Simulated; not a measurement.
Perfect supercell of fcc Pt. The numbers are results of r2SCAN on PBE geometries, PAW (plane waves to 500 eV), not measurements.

The input as run:

Input:
```yaml
crystal:
  lattice:
    - [3.97, 0.0, 0.0]
    - [0.0, 3.97, 0.0]
    - [0.0, 0.0, 3.97]
  atoms:
    - { symbol: Pt, position: [0.0, 0.0, 0.0] }
    - { symbol: Pt, position: [0.0, 0.5, 0.5] }
    - { symbol: Pt, position: [0.5, 0.0, 0.5] }
    - { symbol: Pt, position: [0.5, 0.5, 0.0] }
  supercell: [2, 2, 2]
basis:
  ecutwfc: 500
  ecutrho_ratio: 4
  xc_grid: 2
kpoints:
  mp_grid: { grid: [6, 6, 6], shift: [0.5, 0.5, 0.5] }
hamiltonian:
  xc: r2scan
  dispersion: none
  pseudopotentials: { kind: paw }
scf:
  n_extra_bands: 67
  occupations: { method: fermi_dirac, width: 0.05 }
checkpoint:
  write: host.twin.run
  write_every: 1000
output:
  forces: true
  eigenvalues: true
  eigenstates:
    kpoints:
      - [0.0, 0.0, 0.0]
    e_range: [-1.0, 1.0]
    localisation: true
```

Output (later SCF tables left out, long numbers rounded):

```
WARN dft: RAYON_NUM_THREADS=4 ignored (pool sized by the plan → 4); use --threads N
Pseudopotentials: kind: paw
Pseudopotential: Pt, paw, valence charge 18
Functional definition: r2SCAN
Crystal: 32 atoms, lattice volume = 500.566 Å³
Basis set: ecut = 500 eV, 12797 PW (Γ), exchange–correlation on 120×120×120 points (8 copies of the dense FFT grid, shifted against one another)
Bands: 355, of which v1, the nominal top of the filled ones, is band 288 counted from 1 (287 counted from 0)
Symmetry: 1536 space group operations
Space group: Fm-3m (ITA 225), of the structure as read, at distance tolerance 7.9e-5 Å
k-points: 10 of 216
PAW frozen core: Pt, regenerated for the run's functional
Initial density: superposition of atomic densities (neutral atoms: chi_scale 0, normalization atom), corrected by the library's trained network
Initial wavefunctions: pseudopotential atomic-orbital guess
Eigensolver: davidson
Functional: x = r2scan, c = r2scan; τ floored in thin density (d = 2e-4 eV/Å³)
SCF iter   1: F=—  HF=-401177.095655 eV  |F-HF|=—  |Δ(HF+E_count)|=         —  Δρ=1.37e-2  dr2=7.16e-1  dr2_τ=3.33e-1  ethr=1.77e-3  ⟨swp⟩=5.4  Hψ=12585  notcnv=0  defer=213
all-band conjugate gradients solve this SCF's bands
preconditioner: auto → Kerker (q_TF=auto, 2.793 Å⁻¹)
SCF iter   2: F=—  HF=-401177.218634 eV  |F-HF|=—  |Δ(HF+E_count)|=   1.23e-1  Δρ=6.41e-3  dr2=1.28e-1  dr2_τ=2.15e-2  ethr=1.24e-4  ⟨swp⟩=2.0  Hψ=5889  notcnv=0  defer=471
SCF iter   3: F=—  HF=-401177.231918 eV  |F-HF|=—  |Δ(HF+E_count)|=   1.33e-2  Δρ=1.76e-3  dr2=9.07e-3  dr2_τ=3.84e-4  ethr=2.22e-5  ⟨swp⟩=2.0  Hψ=4829  notcnv=0  defer=471
SCF iter   4: F=—  HF=-401177.236506 eV  |F-HF|=—  |Δ(HF+E_count)|=   4.59e-3  Δρ=4.01e-4  dr2=5.15e-4  dr2_τ=4.70e-5  ethr=1.58e-6  ⟨swp⟩=2.0  Hψ=4669  notcnv=0  defer=471
SCF iter   5: F=—  HF=-401177.237074 eV  |F-HF|=—  |Δ(HF+E_count)|=   5.68e-4  Δρ=1.21e-4  dr2=7.03e-5  dr2_τ=3.67e-6  ethr=8.93e-8  ⟨swp⟩=2.2  Hψ=5195  notcnv=0  defer=471
SCF iter   6: F=—  HF=-401177.235225 eV  |F-HF|=—  |Δ(HF+E_count)|=   1.85e-3  Δρ=2.34e-5  dr2=2.17e-6  dr2_τ=4.12e-7  ethr=1.22e-8  ⟨swp⟩=2.0  Hψ=4687  notcnv=0  defer=471
SCF iter   7: F=—  HF=-401177.235226 eV  |F-HF|=—  |Δ(HF+E_count)|=   1.17e-6  Δρ=8.30e-6  dr2=2.98e-7  dr2_τ=7.97e-9  ethr=3.76e-10  ⟨swp⟩=2.0  Hψ=4668  notcnv=0  defer=471
SCF iter   8: F=-401177.235226 eV  HF=-401177.235226 eV  |F-HF|=2.44e-9  |Δ(HF+E_count)|=   1.34e-7  Δρ=2.10e-6  dr2=1.75e-8  dr2_τ=5.71e-10  ethr=1.74e-11  ⟨swp⟩=9.4  Hψ=15410  notcnv=0
SCF 1 converged in 8 iterations: F = -401177.235226 eV  dr2 = 1.75e-8
NSCF: frozen V_eff on 1 k-points
SCF converged after 8 iterations
Free energy (F): -401177.235226 eV
Harris-Foulkes:  -401177.235226 eV  (|F-HF|=2.44e-9)
Internal energy: -401176.736811 eV  (E = F + TS)
E sigma→0 (E₀):  -401176.986018 eV
Entropy (-TS):   -0.498415 eV (-15.575 meV/atom)
Fermi energy:    21.999579 eV
--- Per-component energies (eV) ---
  E_band       = -5246.286567
  E_kinetic    = 20385.770473
  E_local      = -48448.297837  (includes V_loc(G=0)·N_el)
  E_nonlocal   = 6465.717791
  E_hartree    = 17985.250149
  E_xc         = -7994.998522
  E_vxc        = -10788.239282  (∫ρ·V_xc dr)
  E_paw        = -303353.785466  (= ΣΔE_a)
  E_vpaw       = -9521.302759  (= ΣTr[D̂ρ^β])
  E_aug_tail   = 0.005266  (compensation charges beyond the density's cutoff)
  E_vtau       = 689.529966  (kinetic-family band-sum trace: ∫τ·v_τ [+ j·A + Jᵃ·Aᵃ] dr)
  E_ewald      = -86208.990843
  E_core_change = -7.407822  (= ΣΔE_core)
  E_smearing   = -0.498415  (= −TS)
  E_closure    = 0.000000  (closes the sum)
  Σ components = -401177.235226   (vs F -401177.235226, Δ=0.00e0)
  [band-id]    e_kinetic+e_local+e_nonlocal+2·e_hartree+e_vxc+e_vpaw+e_augmentation_tail+e_vtau = -5246.316084   (vs E_band -5246.286567, Δ=-2.95e-2)
--- Forces (eV/Å), atoms counted from 1 ---
  atom   1  Pt     0.00000000     0.00000000     0.00000000
  atom   2  Pt     0.00000000     0.00000000     0.00000000
  atom   3  Pt     0.00000000     0.00000000     0.00000000
  atom   4  Pt    -0.00000000    -0.00000000    -0.00000000
  atom   5  Pt     0.00000000    -0.00000000    -0.00000000
  atom   6  Pt     0.00000000     0.00000000    -0.00000000
  atom   7  Pt    -0.00000000     0.00000000    -0.00000000
  atom   8  Pt    -0.00000000    -0.00000000    -0.00000000
  atom   9  Pt    -0.00000000     0.00000000     0.00000000
  atom  10  Pt     0.00000000     0.00000000    -0.00000000
  atom  11  Pt     0.00000000     0.00000000     0.00000000
  atom  12  Pt    -0.00000000     0.00000000    -0.00000000
  atom  13  Pt    -0.00000000     0.00000000    -0.00000000
  atom  14  Pt     0.00000000     0.00000000     0.00000000
  atom  15  Pt     0.00000000     0.00000000    -0.00000000
  atom  16  Pt    -0.00000000     0.00000000    -0.00000000
  atom  17  Pt    -0.00000000     0.00000000    -0.00000000
  atom  18  Pt    -0.00000000    -0.00000000     0.00000000
  atom  19  Pt     0.00000000     0.00000000     0.00000000
  atom  20  Pt     0.00000000    -0.00000000    -0.00000000
  atom  21  Pt     0.00000000     0.00000000     0.00000000
  atom  22  Pt    -0.00000000    -0.00000000    -0.00000000
  atom  23  Pt     0.00000000    -0.00000000    -0.00000000
  atom  24  Pt     0.00000000     0.00000000    -0.00000000
  atom  25  Pt     0.00000000    -0.00000000    -0.00000000
  atom  26  Pt    -0.00000000     0.00000000    -0.00000000
  atom  27  Pt     0.00000000     0.00000000    -0.00000000
  atom  28  Pt     0.00000000     0.00000000     0.00000000
  atom  29  Pt     0.00000000     0.00000000     0.00000000
  atom  30  Pt     0.00000000     0.00000000     0.00000000
  atom  31  Pt     0.00000000    -0.00000000     0.00000000
  atom  32  Pt     0.00000000     0.00000000    -0.00000000
  max |Σ_I F_I| component: 8.91e-26 eV/Å
--- Band table (eV; the first three rows and the last of 10) ---
  k-point 0: bands = [bands 277 to 298 of 355] ["21.8904", "21.8904", "21.8904", "21.9699", "21.9699", "22.0381", "22.0381", "22.0381", "22.1374", "22.1374", "22.1374", "22.4427", "22.4427", "22.4427", "22.4427", "22.4427", "22.4427", "22.4592", "22.4592", "22.4592", "22.7485", "22.7485"]
  k-point 1: bands = [bands 277 to 298 of 355] ["21.4762", "21.4894", "21.7135", "21.7135", "21.7509", "21.7937", "21.8096", "21.9401", "21.9401", "21.9471", "22.2084", "22.2084", "22.2102", "22.2102", "22.2707", "22.3540", "22.4426", "22.4426", "22.4468", "22.4468", "22.6406", "22.6406"]
  k-point 2: bands = [bands 277 to 298 of 355] ["21.5189", "21.5189", "21.5626", "21.6312", "21.6577", "21.6577", "21.7128", "21.7259", "21.8182", "21.8182", "21.8255", "21.8255", "21.9790", "21.9790", "21.9868", "22.0448", "22.0448", "22.4427", "22.4427", "22.4437", "22.4437", "22.4654"]
  k-point 9: bands = [bands 277 to 298 of 355] ["22.0792", "22.0792", "22.0792", "22.0792", "22.0792", "22.0969", "22.0969", "22.0969", "22.0969", "22.0969", "22.0969", "22.1260", "22.1260", "22.1260", "22.1530", "22.1530", "22.1530", "22.2009", "22.2009", "22.2009", "23.9160", "23.9160"]
```
